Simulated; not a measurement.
(SrTiO3)6/(SrZrO3)2 cubic perovskite (001) superlattice on SrTiO3 (SrZrO3 held in this type, which need not be the stable form; untilted and non-polar, as the cell's symmetry holds it, where a distortion can lie lower), space group P4/mmm.

```
CELL_PARAMETERS angstrom
      3.93647     0.00000     0.00000
      0.00000     3.93647     0.00000
      0.00000     0.00000    32.23311
ATOMIC_POSITIONS crystal
  Sr 0.00000 0.00000 0.00067
  O  0.50000 0.50000 0.99963
  Ti 0.50000 0.50000 0.06020
  O  0.50000 0.00000 0.06039
  O  0.00000 0.50000 0.06039
  Sr 0.00000 0.00000 0.12201
  O  0.50000 0.50000 0.12166
  Ti 0.50000 0.50000 0.18264
  O  0.50000 0.00000 0.18270
  O  0.00000 0.50000 0.18270
  Sr 0.00000 0.00000 0.24387
  O  0.50000 0.50000 0.24379
  Ti 0.50000 0.50000 0.30484
  O  0.50000 0.00000 0.30485
  O  0.00000 0.50000 0.30485
  Sr 0.00000 0.00000 0.36592
  O  0.50000 0.50000 0.36592
  Ti 0.50000 0.50000 0.42700
  O  0.50000 0.00000 0.42699
  O  0.00000 0.50000 0.42699
  Sr 0.00000 0.00000 0.48797
  O  0.50000 0.50000 0.48805
  Ti 0.50000 0.50000 0.54920
  O  0.50000 0.00000 0.54914
  O  0.00000 0.50000 0.54914
  Sr 0.00000 0.00000 0.60983
  O  0.50000 0.50000 0.61019
  Ti 0.50000 0.50000 0.67165
  O  0.50000 0.00000 0.67146
  O  0.00000 0.50000 0.67146
  Sr 0.00000 0.00000 0.73117
  O  0.50000 0.50000 0.73222
  Zr 0.50000 0.50000 0.79945
  O  0.50000 0.00000 0.79932
  O  0.00000 0.50000 0.79932
  Sr 0.00000 0.00000 0.86592
  O  0.50000 0.50000 0.86592
  Zr 0.50000 0.50000 0.93240
  O  0.50000 0.00000 0.93252
  O  0.00000 0.50000 0.93252
```

Level of theory: PBE (plane waves to 420 eV, PAW). No spin–orbit coupling; the runs are not spin-polarised; PBE gaps are too small against experiment. Its k-point mesh 6×6×1, Fermi–Dirac width 0.01 eV.

### Question
List the levels next to the gap at Γ of this cell's own (folded) zone, from the top of the valence band (the table ends after a fixed count of bands, which can cut a degenerate set).

### Answer
| band | E − E_v (eV) |
|---|---|
| v4 | -0.243 |
| v3 | -0.243 |
| v2 | -0.205 |
| v1 | -0.205 |
| c1 | 1.844 |
| c2 | 1.850 |
| c3 | 1.884 |
| c4 | 1.920 |
